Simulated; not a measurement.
## L1₀ (CuAu-type) CuAu: properties by level of theory

Reference values: lattice constant a 2.8 Å (measured, temperature not stated, no zero-point or thermal correction; as tabulated in Nepal et al. (2019), arXiv:1905.09348); lattice parameter c 3.67 Å (measured, temperature not stated, no zero-point or thermal correction; as tabulated in Mehl et al. (2016), arXiv:1607.02532); formation enthalpy -0.093 eV/atom (measured, 320 K, no zero-point or thermal correction; as tabulated in Nepal et al. (2019), arXiv:1905.09348).

```tsv
level (code)	equilibrium lattice constant a (Å)	c axis length (Å)	enthalpy of formation (eV/atom)
PBE	2.863	3.661	-0.052
revPBE	2.883	3.692	-0.053
HSE06	2.896	3.533	-0.094
```

Differences from the reference values (errors of the level alone only where the reference is corrected to a static lattice):

```csv
level,lattice constant a (%),lattice parameter c (%),formation enthalpy (eV/atom)
PBE,+2.25,-0.25,+0.041
revPBE,+2.96,+0.60,+0.040
HSE06,+3.43,-3.73,-0.001
```

Nearest: lattice constant a, not ranked (reference at room or unstated temperature); lattice parameter c, not ranked (reference at room or unstated temperature); formation enthalpy, not ranked (one source).

Caveats: exact exchange on metals is sensitive to the k mesh and can open a false gap (HSE06); the run warned that the count of filled bands differs between k points (HSE06). The HSE06 cell was relaxed on a 10×10×8 k mesh with loose thresholds for the stress, while the PBE and revPBE cells come from equation-of-state fits on a 20×20×16 mesh, so the HSE06 values of a and c aren't shown to be converged and part of their difference from the other rows may be numerical. The program's density-functional and Hartree–Fock values are scalar-relativistic unless marked +SOC, with PAW data made under PBE.

Differences are worked out from the printed values.

Computed values are for the static lattice.

The program is a first-principles code.
